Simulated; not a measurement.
**Response to strain in PbO2**

Start from PbO2 in the rutile structure (space group P4_2/mnm, No. 136; a = 4.9983 Å, c = 3.4115 Å).

Strains are applied to the cell and any free atomic positions relax.

Level of theory: PBEsol, without spin-orbit coupling.

Notes on the quantities. pressure: mean of the normal stresses, compression positive; energy relative to the base: free energy F.

```csv
change,pressure,volume per atom,energy relative to the base
base,0.0 GPa,14.20 Å³,0 meV/atom
isotropic strain −3.00 %,15.8 GPa,12.96 Å³,+56 meV/atom
isotropic strain −2.40 %,12.0 GPa,13.21 Å³,+35 meV/atom
isotropic strain −1.80 %,8.6 GPa,13.45 Å³,+19 meV/atom
isotropic strain −1.20 %,5.4 GPa,13.70 Å³,+8.3 meV/atom
isotropic strain −0.60 %,2.6 GPa,13.95 Å³,+2.1 meV/atom
```

The mesh was chosen for an insulator and is coarse for the gapless case. Stability against distortions was not tested. The final runs are not spin-polarised.
